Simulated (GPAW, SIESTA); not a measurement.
A SIESTA input for a self-consistent single point of MgI2 (P1, 3 atoms in the cell) (DFT, GGA PBE, numerical atomic orbitals DZP, PseudoDojo PBE standard norm-conserving potentials (rewritten from UPF to PSML)):

```
# files in the folder: Mg.psml I.psml (PseudoDojo PBE standard)
SystemName  MgI2
SystemLabel mgi2

NumberOfAtoms                3
NumberOfSpecies              2
%block ChemicalSpeciesLabel
  1 12 Mg
  2 53 I
%endblock ChemicalSpeciesLabel
LatticeConstant              1.0 Ang
%block LatticeVectors
     2.081640000   -3.605506000    0.000000000
     2.081640000    3.605506000    0.000000000
     0.000000000    0.000000000    6.881952000
%endblock LatticeVectors
AtomicCoordinatesFormat      Ang
%block AtomicCoordinatesAndAtomicSpecies
    -0.015302136    0.058910363    0.034863969  1
     2.082505962    1.148029165    1.678219051  2
     2.096076173   -1.206939528    5.168862098  2
%endblock AtomicCoordinatesAndAtomicSpecies

XC.functional                GGA
XC.authors                   PBE
PAO.BasisSize                DZP
PAO.EnergyShift              0.005 Ry
MeshCutoff                   300 Ry
%block kgrid.MonkhorstPack
    5   0   0  0.0
    0   5   0  0.0
    0   0   3  0.0
%endblock kgrid.MonkhorstPack
OccupationFunction           FD
ElectronicTemperature        0.01 eV

MaxSCFIterations             150
SCF.Mixer.Method             Pulay
SCF.Mixer.Weight             0.1
SCF.Mixer.History            6
SCF.DM.Tolerance             1.0E-05
Diag.ParallelOverK           true
WriteForces                  true
```

### Question
Give the GPAW input for the same structure, mesh, smearing and functional.

### Answer
This is the input that was run; spellings and numerical settings could be chosen otherwise.

```python
from ase import Atoms
from ase.units import GPa
from gpaw import GPAW

atoms = Atoms(['Mg', 'I', 'I'],
              cell=[[2.081640, -3.605506, 0.000000],
                    [2.081640, 3.605506, 0.000000],
                    [0.000000, 0.000000, 6.881952]],
              scaled_positions=[[-0.011845, 0.004494, 0.005066],
                                [0.341003, 0.659413, 0.243858],
                                [0.670842, 0.336093, 0.751075]],
              pbc=True)

calc = GPAW(mode={'name': 'pw', 'ecut': 800},
            xc='PBE',
            kpts=(5, 5, 3),
            occupations={'name': 'fermi-dirac', 'width': 0.01},
            nbands=-4,
            convergence={'forces': 0.001, 'bands': -2},
            symmetry={'symmorphic': False, 'tolerance': 0.0005},
            maxiter=100,
            txt='-')

atoms.calc = calc

energy = atoms.get_potential_energy()
print('Energy (eV):', round(energy, 6))
forces = atoms.get_forces()
print('Forces (eV/Ang):')
print(forces.round(5))
stress = atoms.get_stress()
print('Stress (GPa, Voigt):', (stress / GPa).round(4))
```

Basis, cutoffs, solver keys and any potentials are the target program's own. This input uses DFT PBE, plane waves, GPAW PAW datasets PBE (gpaw-data 1.0.1).

The starting cell has typed, rounded lattice constants, without a prior relaxation at this level. Its lattice was rescaled by a random factor within 2.5 % of one. For this run, on top of that: atoms moved at random.
